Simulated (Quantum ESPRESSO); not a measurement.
Input and output of a self-consistent single point for LiNbO3 (R3c, 10 atoms in the cell) (Quantum ESPRESSO).

Computed with rVV10, GBRV 1.5 ultrasoft (PBE) pseudopotentials (plane waves; Quantum ESPRESSO).

```
LiNbO3
1.0
    2.57400     1.48610     4.62100
   -2.57400     1.48610     4.62100
    0.00000    -2.97220     4.62100
Li Nb O
2 2 6
Direct
  0.28060   0.28060   0.28060
  0.78060   0.78060   0.78060
  0.99900   0.99900   0.99900
  0.49900   0.49900   0.49900
  0.11001   0.35800   0.71949
  0.71949   0.11001   0.35800
  0.35800   0.71949   0.11001
  0.21949   0.85800   0.61001
  0.85800   0.61001   0.21949
  0.61001   0.21949   0.85800
```

Reference input (self-consistent single point, DFT, PBEsol, plane waves, GBRV 1.5 ultrasoft (PBESOL) pseudopotentials): ecutwfc = 40 Ry; ecutrho = 320 Ry; occupations = smearing; smearing = marzari-vanderbilt; degauss = 0.019992 Ry; potentials = {Li: li_pbesol_v1.4.uspp.F.UPF, Nb: nb_pbesol_v1.uspp.F.UPF, O: o_pbesol_v1.2.uspp.F.UPF}; K_POINTS = automatic 6 6 6 0 0 0; conv_thr = 1e-09 Ry. This run's input differs from it in these lines:

```diff
@@ -18,2 +18,3 @@
    degauss = 0.019992,
+   input_dft = 'rvv10',
 /
@@ -23,5 +24,5 @@
 ATOMIC_SPECIES
-Li     6.9400  li_pbesol_v1.4.uspp.F.UPF
-Nb    92.9064  nb_pbesol_v1.uspp.F.UPF
-O     15.9990  o_pbesol_v1.2.uspp.F.UPF
+Li     6.9400  li_pbe_v1.4.uspp.F.UPF
+Nb    92.9064  nb_pbe_v1.uspp.F.UPF
+O     15.9990  o_pbe_v1.2.uspp.F.UPF
 CELL_PARAMETERS alat
```

Output, abridged:

```
     Self-consistent Calculation

     iteration #  1     ecut=    40.00 Ry     beta= 0.70

     total energy              =    -457.79044705 Ry
     estimated scf accuracy    <       4.87510142 Ry

     iteration #  2     ecut=    40.00 Ry     beta= 0.70

     total energy              =    -455.85727442 Ry
     estimated scf accuracy    <      22.30975199 Ry

     iteration #  3     ecut=    40.00 Ry     beta= 0.70

     total energy              =    -460.37187949 Ry
     estimated scf accuracy    <       0.44614761 Ry

   [... 8 blocks of this kind left out ...]

     iteration # 12     ecut=    40.00 Ry     beta= 0.70

     total energy              =    -460.31175172 Ry
     estimated scf accuracy    <          1.8E-09 Ry

     iteration # 13     ecut=    40.00 Ry     beta= 0.70
     End of self-consistent calculation

     the Fermi energy is     9.3313 ev

!    total energy              =    -460.31175172 Ry
     estimated scf accuracy    <          3.8E-11 Ry
     smearing contrib. (-TS)   =      -0.00000000 Ry
     internal energy E=F+TS    =    -460.31175172 Ry

     convergence has been achieved in  13 iterations

     Forces acting on atoms (cartesian axes, Ry/au):

     atom    1 type  1   force =     0.00000000   -0.00000000   -0.00162092
     atom    2 type  1   force =    -0.00000000   -0.00000000   -0.00162092
     atom    3 type  2   force =     0.00000000    0.00000000   -0.01476820
     atom    4 type  2   force =     0.00000000    0.00000000   -0.01476820
     atom    5 type  3   force =    -0.01646640    0.01416296    0.00546304
   [... lines left out ...]

     Total force =     0.058744     Total SCF correction =     0.000011

          total   stress  (Ry/bohr**3)                   (kbar)     P=       72.89
   0.00051237   0.00000000  -0.00000000           75.37        0.00       -0.00
   0.00000000   0.00051237  -0.00000000            0.00       75.37       -0.00
   0.00000000  -0.00000000   0.00046174            0.00       -0.00       67.92

   JOB DONE.
```

The run converged in 13 iterations. Against the reference run the pressure goes from -0.32 to 7.29 GPa, the largest force goes from 0.159 to 0.576 eV/Å and the gap on the mesh goes from 3.584 to 3.614 eV.

The starting cell comes from a database of published, mostly measured structures (it also holds non-ambient and calculated ones), without a prior relaxation at this level. With a pressure of about 7 GPa the cell is away from its equilibrium volume at this level.

Cost on one core of a shared machine: roughly 3 min.
